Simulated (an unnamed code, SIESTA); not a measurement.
A SIESTA input for a self-consistent single point of HgI (I4/mmm, 4 atoms in the cell) (DFT, LDA PW92, numerical atomic orbitals DZP, PseudoDojo LDA standard norm-conserving potentials (rewritten from UPF to PSML)):

```
# files in the folder: Hg.psml I.psml (PseudoDojo LDA standard)
SystemName  HgI
SystemLabel HgI

NumberOfAtoms                4
NumberOfSpecies              2
%block ChemicalSpeciesLabel
  1 80 Hg
  2 53 I
%endblock ChemicalSpeciesLabel
LatticeConstant              1.0 Ang
%block LatticeVectors
    -2.535220000    2.535220000    5.885840000
     2.535220000   -2.535220000    5.885840000
     2.535220000    2.535220000   -5.885840000
%endblock LatticeVectors
AtomicCoordinatesFormat      Fractional
%block AtomicCoordinatesAndAtomicSpecies
     0.888440000    0.888440000    0.000000000  1
     0.111560000    0.111560000    0.000000000  1
     0.654420000    0.654420000    0.000000000  2
     0.345580000    0.345580000    0.000000000  2
%endblock AtomicCoordinatesAndAtomicSpecies

XC.functional                LDA
XC.authors                   PW92
PAO.BasisSize                DZP
PAO.EnergyShift              0.01 Ry
MeshCutoff                   300 Ry
%block kgrid.MonkhorstPack
    5   0   0  0.0
    0   5   0  0.0
    0   0   5  0.0
%endblock kgrid.MonkhorstPack
OccupationFunction           FD
ElectronicTemperature        0.02 eV

MaxSCFIterations             150
SCF.Mixer.Method             Pulay
SCF.Mixer.Weight             0.25
SCF.Mixer.History            6
SCF.DM.Tolerance             1.0E-04
Diag.ParallelOverK           true
WriteForces                  true
```

Problem. Translate this input to the unnamed code.

Solution. This is the input that was run; spellings and numerical settings could be chosen otherwise.

Unnamed-code input:
```yaml
# HgI
crystal:
  lattice:
    - [-2.53522000, 2.53522000, 5.88584000]
    - [2.53522000, -2.53522000, 5.88584000]
    - [2.53522000, 2.53522000, -5.88584000]
  atoms:
    - { symbol: Hg, position: [0.88844000, 0.88844000, 0.00000000] }
    - { symbol: Hg, position: [0.11156000, 0.11156000, 0.00000000] }
    - { symbol: I, position: [0.65442000, 0.65442000, 0.00000000] }
    - { symbol: I, position: [0.34558000, 0.34558000, 0.00000000] }
basis:
  ecutwfc: 420.0
kpoints:
  mp_grid:
    grid: [5, 5, 5]
hamiltonian:
  xc: lda
  pseudopotentials:
    kind: paw
scf:
  occupations:
    method: fermi_dirac
    width: 0.02
output:
  forces: true
  eigenvalues: true
  stress: true
```

Basis, cutoffs, solver keys and any potentials are the target program's own. This input uses DFT, LDA (PW92), plane waves, default PAW files made with PBE. LDA parametrisations can differ slightly between programs.

The starting cell comes from a database of computed structures (which also holds hypothetical and non-ambient phases and stackings), without a prior relaxation at this level.
